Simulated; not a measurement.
Consider this model of amorphous silicon carbide (Si$_{120}$C$_{72}$). The frame is taken from the quench, at a set temperature of 300 K (mean kinetic temperature of the stretch 400 K), run with the CHGNet potential and a short-range wall. The volume is set by the preparation, not predicted. It is a model cell: composition and starting density were chosen by hand, and all elements were melted together. Levels lie close to the Fermi energy in this frame, and no moments were tried. The stretch lasted under a few ps.

```xyz
192
Lattice="13.5784 0.0000 0.0000 0.0000 13.5784 0.0000 0.0000 0.0000 13.5784" Properties=species:S:1:pos:R:3 pbc="T T T"
Si     9.2436     6.2998    10.9077
Si     7.2701     3.8154     9.5633
Si     7.1809     0.9964    10.0710
Si     5.2284     2.0736     7.9464
Si     1.3779     9.5008     1.5576
Si    13.4738    10.8761    12.7695
Si    13.4320    11.2536     2.0658
Si     2.4727     4.2728     2.0107
Si     0.8844     4.6261    13.0130
Si     4.1319     5.0962     5.4095
Si     5.6126    10.4124     1.2910
Si    10.7082    11.5784     9.7612
Si     1.2046    13.0993    12.4739
Si     1.4420    11.9445     4.4396
Si     0.9942     5.1815     5.6424
Si     6.9620    13.1235    12.4937
Si     9.3245     5.0710     0.6467
Si     9.7048     7.2425     2.7131
Si    13.2878     3.1714     9.0428
Si    12.7046     1.0958     4.7840
Si     6.8454     7.2053     0.7970
Si     7.2415     6.7991     4.9681
Si    10.9210     1.2582    12.4465
Si     1.3474     1.9089    12.8498
Si    13.1552     8.2586     6.3735
Si     8.5407     5.9843     7.8942
Si     3.1492     0.5906     6.4754
Si     8.1757     8.5714     9.1577
Si     8.9072     2.9576    12.1348
Si     5.2885     6.0902     3.4956
Si     7.9777     2.9424     3.2578
Si     2.5841    12.0505     1.0913
Si     3.6413     5.0031    13.5646
Si    10.2232     9.0626     6.8259
Si     7.8553    10.2596     5.6047
Si    11.6696     3.1294     7.2070
Si    12.7890     6.4833     3.9575
Si    11.9865    11.4357     6.3294
Si     7.8067    10.5728     0.1408
Si     7.8873     0.9319     7.0215
Si     4.4137     1.0169    10.8829
Si     9.2831    13.4170     9.6031
Si     1.8998     8.9664    12.6727
Si    13.2666     3.7472     1.6162
Si     5.3260     2.4222     2.1655
Si     1.7772     7.1383     2.6471
Si     1.9319     9.2834     8.6580
Si     0.5630     0.0572     1.2473
Si    10.0946    13.3240     2.1651
Si     7.9314     8.4306    12.6427
Si     4.5309     4.2666     9.9467
Si     9.6391     2.9727     1.4151
Si    12.4766     6.0303     1.7730
Si    11.8899    12.7894    12.1278
Si     1.1579     7.0786     8.8762
Si     7.0584     8.0864     7.1092
Si     3.8453     6.6684     1.6579
Si     2.6287    11.8686     8.0007
Si     5.0997    12.7085     8.9297
Si     8.2163     8.9315     1.9221
Si     3.3777     7.3269    11.8171
Si     3.0429     3.0795     4.6426
Si    11.5540     7.0025     8.7052
Si     2.2567    10.4336     6.0914
Si     2.2974     5.6042    10.5787
Si    10.0103     8.9806    10.6825
Si     3.6464    10.3936    10.1107
Si    11.4292     3.5465     4.1593
Si     5.8369     8.3256    11.2307
Si     0.5322    10.5039    10.1314
Si    10.2403    10.9529    12.9852
Si     6.3414     8.6280     3.4089
Si     5.9340     4.6309     6.8209
Si     7.4241     5.1609    12.4720
Si     7.8717    11.2602    10.9439
Si     5.3425    11.6108     6.3303
Si    11.9059    12.6380     0.9310
Si     7.9452    12.5252     4.8350
Si    10.4547    12.9836     7.1289
Si     9.8428     2.4921     9.2502
Si    10.9894     5.9765     6.3069
Si     2.4895     2.1128     1.4026
Si    10.8410     8.7514     3.8993
Si    12.9939     7.9654    11.0216
Si     7.6278    12.1707     1.8916
Si    10.4046     4.7490     8.3080
Si    11.2113     1.6862     2.8815
Si     2.2152     7.3936     5.3597
Si     9.6497     1.6333     4.9855
Si     3.7401     9.1210     3.8206
Si    12.4790    13.0251     9.6183
Si     4.4102    13.5413     0.3607
Si     0.4337     9.3527     4.3178
Si     5.8925     4.0793     0.4304
Si     5.7433     2.5530    12.2088
Si    10.2500    11.0642     4.1424
Si     5.5235    10.1854     8.6709
Si     0.4036     2.4837     3.4524
Si     8.0141    10.9696     7.8684
Si     2.8932    12.7922    10.8613
Si     2.5293     3.5110    11.7829
Si     7.2351     5.2073     2.7558
Si    10.9897     7.4963    13.2872
Si     4.9906    10.3654    11.9968
Si     3.0259     0.4914     3.1496
Si     4.7740     8.4758     5.8887
Si     1.6603     1.8424     8.4633
Si     9.5694     4.8595     4.7592
Si     3.2059     3.8371     7.2880
Si     0.8082    13.4912     6.2432
Si     0.5353     2.6083     6.5437
Si    11.1769     5.1388    11.6055
Si     1.1077    13.2323     9.1610
Si    12.1582     9.9584     8.9179
Si     4.5426    11.4814     3.8755
Si     5.4398     5.9336    11.1911
Si     5.5855     0.8860     4.8544
Si     5.6345     7.2008     9.0629
Si     4.6606     8.1446    13.4453
Si     6.8249     3.0566     5.3918
C      6.6464    11.2035    12.3302
C      5.9678    12.6519     4.7166
C      9.6770    10.7562    11.1398
C      1.2962     1.0649     2.5686
C      7.2853    10.2560     9.4537
C     10.0781     7.1540     7.4220
C     11.6845     0.4702     8.3106
C     11.5925     3.1797    11.4162
C      9.6621     9.6206     5.0913
C      4.2417     9.9294     0.1736
C      6.6735     8.7414     5.3039
C      7.3839     2.6793    11.0465
C      7.4295     5.4762     0.9254
C     12.9814     5.4981     6.8209
C      9.4455     1.6881    13.5541
C      9.2461     4.9084    12.3246
C     12.1553     2.6328    12.6531
C     13.1867     6.7542     7.6468
C     13.2647    11.2036     3.9950
C     12.0114     9.6434     7.1399
C     13.5518     5.8233    11.8430
C      3.3454     2.1056     7.6331
C      9.5732     7.8198    12.0478
C      6.2982     2.1467     3.6716
C      7.8442    13.4229     0.5629
C     10.6871     6.4092     1.1774
C      7.9478    13.1775    10.9157
C      9.0172    12.1978     3.2334
C      1.2547     8.9301     6.0178
C      7.1617     6.1447     6.6107
C      2.0080     8.9974     3.2301
C      0.4893     9.4748    11.6619
C      5.2609     8.4822     7.8320
C      9.0908     0.1500     5.9252
C     11.9642    11.4661     4.5589
C      7.8265     6.6467     9.6084
C      2.5191     6.0627     6.5521
C      2.8094    12.1467     3.1314
C      8.6122     6.1446     3.7561
C      1.0742     6.3297     4.1689
C      0.4275     7.1013     1.2237
C      8.6450     3.1894     4.9774
C     13.3880     3.0173    13.2037
C      6.2034     1.4700     6.4589
C      3.0738     4.9320     8.8798
C     12.2873     6.5732    12.1436
C      3.6245     1.2160     4.7424
C      5.4362     0.6973    12.5036
C      5.7919     3.7746     8.5237
C     11.4583     2.2706     5.5946
C      5.4626     0.8571     9.4005
C      8.9948     0.5258     0.7286
C      4.0882     2.8269    11.0195
C     11.6834     8.4670     9.8804
C      2.4735     6.0639     8.0552
C     10.7684     5.6919     9.8793
C      4.0901    12.6746     7.2301
C      9.5557    11.9878     8.3852
C     12.5242     8.2133     4.5757
C      8.8131     4.0411     8.6263
C      8.5414     1.2316     8.6628
C      2.8152    10.2993     0.4781
C      4.0812    10.2417     5.4886
C      0.6018     6.3096    10.5812
C      1.2326     3.3515     5.0082
C      5.1352    10.0215     2.9412
C      4.1544     1.1153     1.7452
C     13.1924     4.1406     7.4002
C     10.4152     2.4290    11.0091
C      1.0710     8.0048     0.4947
C      7.1095     5.5779    10.4641
C     11.7475     1.8434     8.5666
```

Computed with PBE, scalar-relativistic without spin-orbit coupling (plane waves to 420 eV, PAW). Sampling: the zone centre alone; Fermi-Dirac width 0.05 eV; no spin polarisation. One k-point is coarse where levels lie close to the Fermi energy, as here: forces can move by some tenths of an eV/Å on a denser mesh.

**Question.** What static pressure (without the ions' kinetic part) does the frame have on this sampling and cutoff?

**Answer.** 3.53 GPa

**Question.** Give the forces on the atoms.

**Answer.** 
```
atom      Fx     Fy     Fz
-----  -----  -----  -----
Si1    -0.93   0.62  -0.93
Si2     1.26   1.98   1.00
Si3     0.09   1.69  -0.62
Si4    -0.55  -1.28   1.52
Si5     1.72   1.35  -0.57
Si6    -0.93   0.87   0.11
Si7    -0.16  -0.16  -0.43
Si8    -0.18   0.49   0.84
Si9    -1.02   0.64   0.36
Si10   -0.89   0.34   1.03
Si11    1.11   1.12  -0.73
Si12   -0.11  -1.67   0.21
Si13   -0.95  -0.06   0.44
Si14   -0.78   0.26   0.62
Si15   -0.25  -0.62  -1.24
Si16   -0.82   0.04   0.75
Si17    1.03   1.19   0.10
Si18   -0.10   0.04  -1.34
Si19   -0.19  -0.26   1.98
Si20   -0.06  -0.84   0.71
Si21   -0.53   2.06  -0.70
Si22   -0.10   0.13  -2.39
Si23    0.40   0.13   0.10
Si24   -0.29  -0.88   0.44
Si25   -1.14   0.93   1.68
Si26   -1.32   0.83   0.20
Si27   -0.33   0.11  -0.24
Si28    0.48   0.08   0.56
Si29   -0.06  -0.81  -1.03
Si30    0.01   1.35   0.01
Si31   -0.11   0.34  -2.42
Si32   -0.08   0.21   0.37
Si33    0.33  -0.19  -0.37
Si34   -1.14   0.31   0.57
Si35    0.97  -0.53   0.03
Si36   -1.10  -0.90  -0.74
Si37   -0.31  -0.26   0.90
Si38    0.72   0.14   1.21
Si39    0.07  -1.47   0.44
Si40   -0.96  -0.55   0.77
Si41   -1.43  -1.08   0.06
Si42    0.72  -0.62   0.08
Si43    0.14  -0.18   0.78
Si44    0.31  -0.04  -0.72
Si45    0.46   1.73  -0.30
Si46   -0.45  -0.94  -0.11
Si47    1.12   0.86   0.80
Si48   -0.65  -1.09  -0.16
Si49   -0.19   1.44  -0.12
Si50   -0.80  -0.65   0.02
Si51    0.02  -0.10  -1.94
Si52    0.52  -1.81   1.02
Si53    0.37  -0.19  -1.46
Si54    0.42  -0.86  -0.05
Si55   -1.76  -0.41  -0.73
Si56   -1.06  -0.12   0.28
Si57    0.04   0.07   0.29
Si58   -0.75  -1.36   0.22
Si59   -0.34  -1.00  -0.93
Si60   -0.38  -0.67   0.45
Si61   -0.44  -0.76  -0.81
Si62    0.49   0.42  -0.92
Si63   -0.60   0.73   1.47
Si64    1.01   1.19   0.57
Si65    1.02  -1.11   0.40
Si66    0.24  -0.23  -0.97
Si67   -0.94   0.41  -0.67
Si68    1.00   1.39  -0.14
Si69    0.62  -0.27  -0.22
Si70    0.41   1.11  -1.51
Si71    0.69  -0.11  -0.35
Si72    0.23   0.25  -0.50
Si73    0.27   1.89   0.55
Si74   -1.69   0.97  -0.99
Si75   -0.25  -0.25  -1.30
Si76   -0.18  -0.37   0.74
Si77    0.51  -0.31   0.14
Si78   -0.14  -0.89  -0.50
Si79    0.76   0.22   0.42
Si80    0.32   0.03  -1.13
Si81    0.65  -1.71  -1.60
Si82   -0.07  -0.44  -1.43
Si83    0.78   0.71  -0.05
Si84    0.58  -0.28   1.10
Si85   -1.28  -1.51   0.06
Si86    1.84  -1.73   1.10
Si87   -0.91  -0.39  -1.07
Si88   -0.03   1.18  -0.42
Si89    2.82   0.87  -0.41
Si90    0.01  -0.64  -0.15
Si91    0.25   0.13   0.81
Si92   -0.14  -0.77  -0.09
Si93    0.60   0.95  -0.98
Si94   -0.48  -0.54   0.34
Si95    0.67   1.00   0.08
Si96    0.88  -0.07  -1.72
Si97   -0.05   0.48   0.36
Si98   -0.30   0.22   0.34
Si99    1.54   0.85  -0.09
Si100  -0.31  -0.58  -1.01
Si101   1.25   0.59  -0.12
Si102   0.81  -1.21   0.65
Si103   0.76   0.71  -0.66
Si104   0.26   0.15   0.90
Si105  -0.49  -1.60   0.58
Si106   0.23   0.08   1.19
Si107  -0.40   0.01   0.34
Si108   0.44  -0.46   0.26
Si109  -1.42   0.50  -0.10
Si110  -0.76  -0.54  -0.34
Si111   0.53   0.26   0.13
Si112   1.99  -1.78  -1.65
Si113   1.39  -0.18   0.41
Si114   0.67   0.46   1.37
Si115   0.29   0.62   0.05
Si116  -0.55   0.26   0.98
Si117  -1.79  -0.60  -1.02
Si118  -0.89   0.16   0.73
Si119   1.37  -1.00   2.06
Si120  -0.57  -0.56   0.60
C121    0.10   1.75   0.01
C122   -0.29  -0.46   0.09
C123    0.48  -0.20   0.15
C124    2.04   1.01   0.38
C125   -0.58  -0.42  -1.08
C126    0.54   1.47   0.13
C127   -1.80  -0.09  -0.13
C128    1.09   2.31   2.27
C129   -1.29  -0.53   1.65
C130   -0.14   1.06  -0.85
C131    0.46  -0.65   0.30
C132   -1.74  -1.54   0.36
C133    0.35  -1.29   0.13
C134    1.17  -0.43  -0.46
C135    0.05   1.24  -0.35
C136    2.03  -1.30   0.29
C137   -0.25   0.12  -2.76
C138   -0.76   1.41   0.53
C139    1.13  -1.06  -1.51
C140    0.18   0.42  -1.16
C141   -0.08   0.61  -0.41
C142    1.44  -2.21   0.33
C143    0.47  -1.48  -0.32
C144    0.75   0.10   1.16
C145   -0.53  -0.41  -0.31
C146   -1.61  -0.31   1.14
C147    0.16  -0.72  -0.01
C148   -0.40   0.27  -0.06
C149   -0.36  -0.81  -0.47
C150    0.52  -0.36   2.48
C151   -2.07  -0.73  -0.36
C152   -1.58  -1.33  -0.81
C153    0.99   0.33  -1.61
C154   -0.58  -0.56  -0.60
C155    0.79   0.42  -0.61
C156    0.08  -0.38  -0.62
C157    0.31  -1.71   1.63
C158    2.38   0.67  -0.12
C159   -0.66  -0.49   0.75
C160    0.42  -0.06   1.60
C161   -0.80  -1.96   2.01
C162   -0.94   0.47   0.74
C163    0.42   0.70   2.19
C164    1.36   1.31   0.68
C165   -1.51   1.92  -1.01
C166    0.36   0.55   0.87
C167    1.14   0.73   0.59
C168   -0.04  -0.27  -0.50
C169   -0.90  -0.42  -0.52
C170   -1.62   0.52   0.80
C171    1.48   0.82  -0.86
C172   -0.15   0.12   0.49
C173    0.92   0.15   0.60
C174   -0.59  -0.04  -0.34
C175    1.36  -1.31  -0.33
C176    0.40   0.41  -0.65
C177    0.49   1.53   0.03
C178   -1.76  -0.04  -0.11
C179   -0.42   0.34   0.20
C180   -1.40  -0.64  -0.68
C181   -0.43   0.70   1.24
C182   -1.47  -0.77  -1.14
C183   -0.81   0.25  -0.75
C184   -1.09   0.21   0.24
C185    0.46   0.56  -0.18
C186   -0.18  -0.35   0.91
C187   -1.27   0.52   0.35
C188   -0.05  -0.84   0.21
C189   -1.62  -0.02   0.14
C190    0.56   2.30  -1.22
C191    1.83  -0.02  -0.33
C192    0.48   1.28  -0.85
```
(forces in eV/Å)
